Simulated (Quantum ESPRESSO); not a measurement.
**Worked example: self-consistent single point of Sr5Ir2N6 (C2/c, 26 atoms in the cell) in Quantum ESPRESSO**

Method: PBEsol, GBRV 1.5 ultrasoft (PBESOL) pseudopotentials (plane waves; Quantum ESPRESSO 7.5).

Input as run:

```fortran
&control
 calculation = 'scf',
 prefix = 'sr5(irn3)2',
 outdir = './tmp',
 pseudo_dir = './',
 tprnfor = .true.,
 tstress = .true.,
/
&system
 ibrav = 0,
 nat = 26,
 ntyp = 3,
 ecutwfc = 40,
 ecutrho = 320,
 occupations = 'smearing',
 smearing = 'gaussian',
 degauss = 0.0099958,
/
&electrons
 conv_thr = 1.0d-10,
 mixing_beta = 0.5,
/
ATOMIC_SPECIES
Sr    87.6200  sr_pbesol_v1.uspp.F.UPF
Ir   192.2170  ir_pbesol_v1.2.uspp.F.UPF
N     14.0070  n_pbesol_v1.2.uspp.F.UPF
ATOMIC_POSITIONS crystal
Sr    0.3174800000    0.8004600000    0.9999500000
Sr    0.6825200000    0.1995400000    0.0000500000
Sr    0.1995400000    0.6825200000    0.5000500000
Sr    0.8004600000    0.3174800000    0.4999500000
Sr    0.2755100000    0.0466700000    0.7205600000
Sr    0.7244900000    0.9533300000    0.2794400000
Sr    0.9533300000    0.7244900000    0.7794400000
Sr    0.0466700000    0.2755100000    0.2205600000
Sr    0.6221300000    0.3778700000    0.7500000000
Sr    0.3778700000    0.6221300000    0.2500000000
Ir    0.6997500000    0.8345500000    0.5538600000
Ir    0.3002500000    0.1654500000    0.4461400000
Ir    0.1654500000    0.3002500000    0.9461400000
Ir    0.8345500000    0.6997500000    0.0538600000
N     0.9029200000    0.9917200000    0.6254900000
N     0.0970800000    0.0082800000    0.3745100000
N     0.0082800000    0.0970800000    0.8745100000
N     0.9917200000    0.9029200000    0.1254900000
N     0.5994700000    0.6825700000    0.6400300000
N     0.4005300000    0.3174300000    0.3599700000
N     0.3174300000    0.4005300000    0.8599700000
N     0.6825700000    0.5994700000    0.1400300000
N     0.3045600000    0.2769400000    0.5864900000
N     0.6954400000    0.7230600000    0.4135100000
N     0.7230600000    0.6954400000    0.9135100000
N     0.2769400000    0.3045600000    0.0864900000
K_POINTS automatic
3 3 2  0 0 0
CELL_PARAMETERS angstrom
   5.2357400000    -3.5938250000     0.0000000000
   5.2357400000     3.5938250000     0.0000000000
  -3.0453420000     0.0000000000    12.7460970000
```

Output (repeated stretches shortened):

```
     Message from routine setup:
     using ibrav=0 with symmetry is DISCOURAGED, use correct ibrav instead
     G-vector sticks info
     --------------------
     sticks:   dense  smooth     PW     G-vecs:    dense   smooth      PW
     Sum        3431    1717    475               312981   110605   16131

     bravais-lattice index     =            0
     lattice parameter (alat)  =      12.0007  a.u.
     unit-cell volume          =    3236.9710 (a.u.)^3
     number of atoms/cell      =           26
     number of atomic types    =            3
     number of electrons       =       220.00
     number of Kohn-Sham states=          132
     kinetic-energy cutoff     =      40.0000  Ry
     charge density cutoff     =     320.0000  Ry
     scf convergence threshold =      1.0E-10
     mixing beta               =       0.5000
     number of iterations used =            8  plain     mixing
     Exchange-correlation= SLA  PW   PSX  PSC
                           (   1   4  10   8   0   0   0)

     crystal axes: (cart. coord. in units of alat)
               a(1) = (   0.824464  -0.565914   0.000000 )
               a(2) = (   0.824464   0.565914   0.000000 )
               a(3) = (  -0.479545   0.000000   2.007109 )

     reciprocal axes: (cart. coord. in units 2 pi/alat)
               b(1) = (  0.606455 -0.883526  0.144896 )
               b(2) = (  0.606455  0.883526  0.144896 )
               b(3) = ( -0.000000  0.000000  0.498229 )

     ./sr_pbesol_v1.uspp.F.UPF
     Pseudo is Ultrasoft + core correction, Zval = 10.0
     Using radial grid of  883 points,  6 beta functions with:
     Q(r) pseudized with  6 coefficients,  rinner =    1.400   1.400   1.400
                                                       1.400   1.400

     ./ir_pbesol_v1.2.uspp.F.UPF
     Pseudo is Ultrasoft + core correction, Zval = 15.0
     Using radial grid of  983 points,  7 beta functions with:
   [... lines left out ...]
        24        N      tau(  24) = (   0.9712055   0.0156306   0.8299595  )
        25        N      tau(  25) = (   0.7314328  -0.0156306   1.8335139  )
        26        N      tau(  26) = (   0.4379500   0.0156306   0.1735948  )

     number of k points=     8  Gaussian smearing, width (Ry)=  0.0100
                       cart. coord. in units 2pi/alat
        k(    1) = (   0.0000000   0.0000000   0.0000000), wk =   0.1111111
        k(    2) = (   0.0000000   0.0000000  -0.2491146), wk =   0.1111111
        k(    3) = (   0.2021515   0.2945087   0.0482987), wk =   0.4444444
        k(    4) = (   0.2021515   0.2945087  -0.2008158), wk =   0.4444444
        k(    5) = (   0.4043030   0.0000000   0.0965975), wk =   0.2222222
        k(    6) = (   0.4043030   0.0000000  -0.1525171), wk =   0.2222222
        k(    7) = (  -0.0000000  -0.5890174  -0.0000000), wk =   0.2222222
        k(    8) = (  -0.0000000  -0.5890174  -0.2491146), wk =   0.2222222

     Dense  grid:   312981 G-vectors     FFT dimensions: (  72,  72, 144)

     Smooth grid:   110605 G-vectors     FFT dimensions: (  50,  50, 100)

     Initial potential from superposition of free atoms

     starting charge     217.6921, renormalised to     220.0000

     negative rho (up, down):  2.087E+00 0.000E+00
     Self-consistent Calculation

     iteration #  1     ecut=    40.00 Ry     beta= 0.50
     Davidson diagonalization with overlap
     ethr =  1.00E-02,  avg # of iterations =  2.0

     negative rho (up, down):  1.827E+00 0.000E+00

     total energy              =   -1659.73564158 Ry
     estimated scf accuracy    <      19.81530229 Ry

     iteration #  2     ecut=    40.00 Ry     beta= 0.50
     Davidson diagonalization with overlap
     ethr =  9.01E-03,  avg # of iterations =  3.0

     negative rho (up, down):  1.914E+00 0.000E+00

     total energy              =   -1664.89573381 Ry
     estimated scf accuracy    <      35.10942595 Ry

     iteration #  3     ecut=    40.00 Ry     beta= 0.50
     Davidson diagonalization with overlap
     ethr =  9.01E-03,  avg # of iterations =  2.0

     negative rho (up, down):  1.907E+00 0.000E+00

     total energy              =   -1668.97827557 Ry
     estimated scf accuracy    <       1.16082075 Ry

   [... 12 blocks of this kind left out ...]

     iteration # 16     ecut=    40.00 Ry     beta= 0.50
     Davidson diagonalization with overlap
     ethr =  1.88E-13,  avg # of iterations =  2.4

     negative rho (up, down):  1.889E+00 0.000E+00

     total energy              =   -1669.19976422 Ry
     estimated scf accuracy    <          1.2E-10 Ry

     iteration # 17     ecut=    40.00 Ry     beta= 0.50
     Davidson diagonalization with overlap
     ethr =  1.00E-13,  avg # of iterations =  1.5

     negative rho (up, down):  1.889E+00 0.000E+00
     End of self-consistent calculation

          k = 0.0000 0.0000 0.0000 ( 13785 PWs)   bands (ev):

   -40.3273 -40.3273 -40.3235 -40.3235 -39.9751 -39.9751 -39.9688 -39.9688
   -39.1483 -39.1483 -39.0828 -39.0827 -24.5522 -24.5442 -24.4800 -24.4729
   -24.4459 -24.4454 -24.3537 -24.3523 -24.3278 -24.3267  -7.3245  -7.1307
    -7.1213  -7.0015  -6.9870  -6.9840  -6.9263  -6.8423  -6.8317  -6.7878
    -6.7534  -6.7191  -6.7153  -6.7031  -6.6766  -6.6618  -6.5947  -6.5602
    -6.5468  -6.5394  -6.4994  -6.4650  -6.4454  -6.4451  -6.3934  -6.3764
    -6.3472  -6.3253  -6.2277  -6.2192  -4.3602  -3.9015  -3.8971  -3.8943
    -3.3658  -3.3379  -3.1610  -3.1106  -3.0256  -2.9264  -2.8913  -2.8585
     4.3105   4.5409   4.5825   4.7097   4.7399   4.7826   4.8034   4.8169
     4.9324   5.0546   5.0809   5.3654   5.3967   5.4244   5.4844   5.6175
     5.6529   5.6671   6.1041   6.1326   6.6244   6.8559   6.9176   7.0918
     7.0963   7.2017   7.3144   7.3192   7.5076   7.5391   7.5557   7.5590
     7.6803   7.8183   7.8217   8.1832   8.1980   8.3778   9.4106   9.4694
     9.5226   9.7667   9.8075   9.8992  10.0678  10.2112  10.2119  10.6414
    10.9373  11.4068  11.4991  11.5194  11.8041  11.8181  11.8625  11.8854
    12.1531  12.4857  12.8950  12.9550  13.0073  13.1308  13.7201  13.8140
    13.9353  14.0767  14.1411  14.2337

          k = 0.0000 0.0000-0.2491 ( 13822 PWs)   bands (ev):

   -40.3273 -40.3273 -40.3236 -40.3236 -39.9752 -39.9752 -39.9688 -39.9688
   -39.1483 -39.1483 -39.0828 -39.0828 -24.5484 -24.5484 -24.4764 -24.4764
   -24.4454 -24.4454 -24.3531 -24.3531 -24.3272 -24.3272  -7.2456  -7.2456
    -7.0849  -7.0849  -6.9823  -6.9823  -6.8465  -6.8465  -6.8231  -6.8231
    -6.7348  -6.7348  -6.7155  -6.7155  -6.6157  -6.6157  -6.5691  -6.5691
    -6.5456  -6.5456  -6.4887  -6.4887  -6.4494  -6.4494  -6.4085  -6.4085
    -6.3421  -6.3421  -6.2289  -6.2289  -4.1561  -4.1561  -3.8974  -3.8974
    -3.3218  -3.3218  -3.1231  -3.1231  -2.9564  -2.9564  -2.9054  -2.9054
     4.4481   4.4481   4.6255   4.6255   4.6885   4.6885   4.8010   4.8010
     5.0610   5.0610   5.2383   5.2383   5.3910   5.3910   5.5709   5.5709
   [... lines left out ...]
     the Fermi energy is    10.3574 ev
!    total energy              =   -1669.19976422 Ry
   [... lines left out ...]

     negative rho (up, down):  1.889E+00 0.000E+00

     Forces acting on atoms (cartesian axes, Ry/au):

     atom    1 type  1   force =     0.00035124    0.00013787   -0.00009253
     atom    2 type  1   force =    -0.00035124   -0.00013787    0.00009253
     atom    3 type  1   force =    -0.00035124    0.00013787    0.00009253
     atom    4 type  1   force =     0.00035124   -0.00013787   -0.00009253
     atom    5 type  1   force =     0.00042172    0.00254401   -0.00103457
     atom    6 type  1   force =    -0.00042172   -0.00254401    0.00103457
   [... 15 lines left out ...]
     atom   22 type  3   force =     0.01358521   -0.00102919   -0.00952549
     atom   23 type  3   force =    -0.00293989   -0.00658214   -0.02156687
     atom   24 type  3   force =     0.00293989    0.00658214    0.02156687
     atom   25 type  3   force =     0.00293989   -0.00658214    0.02156687
     atom   26 type  3   force =    -0.00293989    0.00658214   -0.02156687

     Total force =     0.067081     Total SCF correction =     0.000005

     negative rho (up, down):  1.889E+00 0.000E+00
          total   stress  (Ry/bohr**3)                   (kbar)     P=      -48.16
  -0.00034943   0.00000000  -0.00000572          -51.40        0.00       -0.84
   0.00000000  -0.00025033   0.00000000            0.00      -36.82        0.00
  -0.00000572   0.00000000  -0.00038236           -0.84        0.00      -56.25

   JOB DONE.
```

The run converged in 17 iterations.

The starting cell comes from a database of computed structures (which also holds hypothetical and non-ambient phases and stackings), without a prior relaxation at this level. Spin polarisation is off. With a pressure of about -5 GPa the cell is away from its equilibrium volume at this level.

Cost on one core of a shared machine: roughly 9 min.
